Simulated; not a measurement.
Surface: beta-cristobalite SiO2(100) with geminal silanols, 2x2 cell, lowest Si atoms H-capped and held; cell 10.3 x 10.3 Å; in-plane lattice constant set by hand; about 5 Å thick over the host's atoms, 20 atoms held. These are PBE-D3(BJ) (plane waves to 420 eV, PAW) values and carry that method's errors. k mesh 1 x 1 x 1. The slab states were run without spin polarisation. Results hold for this slab, coverage and mesh. Energies are static: no zero-point or thermal part. Each state was relaxed from one prepared geometry.

End state of this step: GeH4 exchanges a ligand with a surface O-H group and H2 forms. Atoms near the product:

```
atom    x (Å)   y (Å)  z (Å)
------  -----  ------  -----
O(36)   1.459   0.033  6.664
H(37)   1.234  -0.256  7.561
O(40)   1.335   5.122  6.780
H(41)   2.263   5.227  6.484
O(44)   4.093   0.650  6.843
H(45)   3.140   0.473  6.646
O(50)   3.953   5.846  6.651
H(51)   2.618   3.298  8.234
Ge(a0)  3.744   7.160  7.896
H(a1)   3.149   2.765  8.245
H(a2)   3.393   6.439  9.199
H(a3)   2.636   8.063  7.357
H(a4)   5.102   7.886  7.986
```

Problem. What energy does it take to move H2 into the gas, one a cell, with the surface relaxed behind it, and what are its closest contacts before it leaves?

Solution. 0.09 eV. Its closest contacts to the rest of the cell: H(51)...H(41) 2.63 Å, H(51)...O(40) 2.66 Å, H(a1)...O(44) 2.71 Å.

The cristobalite slab is an idealised model of a hydroxylated silica surface, not a relaxed bulk phase.
